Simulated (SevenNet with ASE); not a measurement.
Molecular dynamics of Ge5Sb27 melt, 64 atoms, at 930 K and 0 GPa, started in a cubic cell of edge 12.43 Å, melted at 1470 K and brought to 930 K within a few picoseconds.

All values are model results, not measurements: machine-learned potential SevenNet-0 (11 Jul 2024), trained on MPtrj (PBE and PBE+U) (SevenNet with ASE).

Q: Estimate the density, the volume change from the starting cell, the mean frequency of the velocity spectrum, the first peak of g(r), Sb-Sb, the coordination number of Sb by Ge for this model.

A: density: 5.31 ± 0.02 g/cm³; volume change from the starting cell: 19 %; mean frequency of the velocity spectrum: 1.8 THz; first peak of g(r), Sb-Sb: 3.02 Å, height 2.3; coordination number of Sb by Ge: 1.08 (counted to 3.86 Å).

Caution: a run this short can hold a crystal over, or a liquid under, the potential's melting point. Caution: the cell's volume moved by +19 % from the starting cell's, so the density is the potential's own and unchecked.
